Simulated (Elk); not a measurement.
**Several settings converged on Nb (Im-3m, 1 atom in the cell)**

```yaml
crystal:
  lattice:
    - [-1.65825, 1.65825, 1.65825]
    - [1.65825, -1.65825, 1.65825]
    - [1.65825, 1.65825, -1.65825]
  atoms:
    - { symbol: Nb, position: [0.00000, 0.00000, 0.00000] }
```

Base method: Elk with PBE, all-electron FP-LAPW, Elk's shipped species files, APW+lo basis with extra local orbitals.

Base settings: xctype = 20; rgkmax = 8; swidth = 0.00367493 Ha; ngridk = 8 8 8; gmaxvr = 16 1/bohr; nxlo = 2; lorbcnd = true; lmaxi = 2; maxscl = 100.

**The width of Fermi-Dirac smearing**

In this ladder: ngridk = 13 13 13.

Narrow widths need finer meshes than wide ones, so the last steps can hold mesh noise.

Only quantities that move along the ladder and can be compared are tabulated; pressure and forces are left out, as mesh noise rules them at narrow widths.

```csv
swidth,free energy less the last step's (meV/atom),energy extrapolated to zero width less the last step's (meV/atom)
0.0367493 Ha,-1795.39,-61.39
0.0183747 Ha,-476.18,-35.57
0.0110248 Ha,-183.13,-15.01
0.00734986 Ha,-83.12,-4.22
0.00367493 Ha,-16.97,1.06
0.00183747 Ha,0.00,0.00
```

Widest swidth that holds the free energy within 5 meV/atom: not settled: the last two steps still differ by 17 meV/atom, over half the tolerance, so the ladder does not show it.

Widest swidth that holds the energy extrapolated to zero width within 2 meV/atom: not settled: the last two steps still differ by 1.1 meV/atom, over half the tolerance, so the ladder does not show it.

The extrapolation to zero width removes most of the smearing's effect on the energy.

**The width of Methfessel-Paxton smearing**

In this ladder: ngridk = 13 13 13; stype = 1.

Narrow widths need finer meshes than wide ones, so the last steps can hold mesh noise.

Only quantities that move along the ladder and can be compared are tabulated; pressure and forces are left out, as mesh noise rules them at narrow widths.

```tsv
swidth	total energy (no entropy term) less the last step's (meV/atom)
0.0367493 Ha	15.86
0.0183747 Ha	13.22
0.0110248 Ha	4.56
0.00734986 Ha	-0.86
0.00367493 Ha	-1.07
0.00183747 Ha	0.00
```

Widest swidth that holds the total energy (no entropy term) within 5 meV/atom of the last step, with all finer ones: 0.0110248 Ha; the step before is off by 13 meV/atom.

On the base run: the starting cell has typed, rounded lattice constants, without a prior relaxation at this level. Its lattice was rescaled by up to half a per cent. Spin polarisation is off. Values depend on the basis (sphere radii, cutoffs, local orbitals), which need not be converged.

Left out of this page: 4 runs of the series outside the window shown, repeating another row's setting, or not comparable.
